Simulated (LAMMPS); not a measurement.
Simulation of HgS (zinc blende), 4096 atoms, at 660 K and 2 GPa, heated as the crystal.

All values are model results, not measurements: classical MD, pair style sw, file CdTeZnSeHgS0.sw (LAMMPS).

| r (Å) | g(r), Hg-S |
|---|---|
| 2.180 | 0.000 |
| 2.220 | 0.001 |
| 2.260 | 0.031 |
| 2.300 | 0.190 |
| 2.340 | 0.846 |
| 2.380 | 2.53 |
| 2.420 | 5.66 |
| 2.460 | 9.20 |
| 2.500 | 11.5 |
| 2.540 | 11.2 |
| 2.580 | 9.04 |
| 2.620 | 5.79 |
| 2.660 | 3.10 |
| 2.700 | 1.37 |
| 2.740 | 0.569 |
| 2.780 | 0.188 |
| 2.820 | 0.059 |
| 2.860 | 0.014 |
| 2.900 | 0.004 |
| 2.940 | 0.001 |
| 2.980 | 0.001 |
| 3.020 | 0.000 |
| 3.060 | 0.000 |
| 3.100 | 0.000 |
| 3.140 | 0.000 |
| 3.180 | 0.000 |
| 3.220 | 0.000 |
| 3.260 | 0.000 |
| 3.300 | 0.000 |
| 3.340 | 0.000 |
| 3.380 | 0.000 |
| 3.420 | 0.000 |
| 3.460 | 0.000 |
| 3.500 | 0.000 |
| 3.540 | 0.000 |
| 3.580 | 0.000 |
| 3.620 | 0.000 |
| 3.660 | 0.000 |
| 3.700 | 0.000 |
| 3.740 | 0.000 |
| 3.780 | 0.000 |
| 3.820 | 0.000 |
| 3.860 | 0.000 |
| 3.900 | 0.000 |
| 3.940 | 0.000 |
| 3.980 | 0.001 |
| 4.020 | 0.001 |
| 4.060 | 0.003 |
| 4.100 | 0.006 |
| 4.140 | 0.012 |
| 4.180 | 0.019 |
| 4.220 | 0.034 |
| 4.260 | 0.068 |
| 4.300 | 0.116 |
| 4.340 | 0.189 |
| 4.380 | 0.324 |
| 4.420 | 0.478 |
| 4.460 | 0.743 |
| 4.500 | 1.06 |
| 4.540 | 1.42 |
| 4.580 | 1.93 |
| 4.620 | 2.46 |
| 4.660 | 3.00 |
| 4.700 | 3.49 |
| 4.740 | 3.92 |
| 4.780 | 4.21 |
| 4.820 | 4.27 |
| 4.860 | 4.18 |
| 4.900 | 3.90 |
| 4.940 | 3.45 |
| 4.980 | 2.97 |
| 5.020 | 2.40 |
| 5.060 | 1.87 |
| 5.100 | 1.38 |
| 5.140 | 0.975 |
| 5.180 | 0.648 |
| 5.220 | 0.432 |
| 5.260 | 0.275 |
| 5.300 | 0.155 |
| 5.340 | 0.089 |
| 5.380 | 0.050 |
| 5.420 | 0.026 |
| 5.460 | 0.011 |
| 5.500 | 0.004 |
| 5.540 | 0.004 |
| 5.580 | 0.002 |
| 5.620 | 0.002 |
| 5.660 | 0.003 |
| 5.700 | 0.009 |
| 5.740 | 0.013 |
| 5.780 | 0.024 |
| 5.820 | 0.047 |
| 5.860 | 0.082 |
| 5.900 | 0.141 |
| 5.940 | 0.225 |
| 5.980 | 0.351 |
| 6.020 | 0.540 |
| 6.060 | 0.775 |
| 6.100 | 1.07 |
| 6.140 | 1.41 |
| 6.180 | 1.77 |
| 6.220 | 2.11 |

Main features:
- state found: crystal; no diffusion seen in 30 ps
- first peak of g(r), Hg-S: 2.52 Å, height 11.5
- coordination number of Hg by S: 4.00 (counted to 3.46 Å)
- coordination number of S by Hg: 4.00 (counted to 3.46 Å)

Caution: in nature this polymorph isn't the stable one over the whole range of temperature at this pressure, and short runs keep a crystal in its starting form. Caution: a run this short can hold a crystal over, or a liquid under, the potential's own melting point, which these runs don't give.
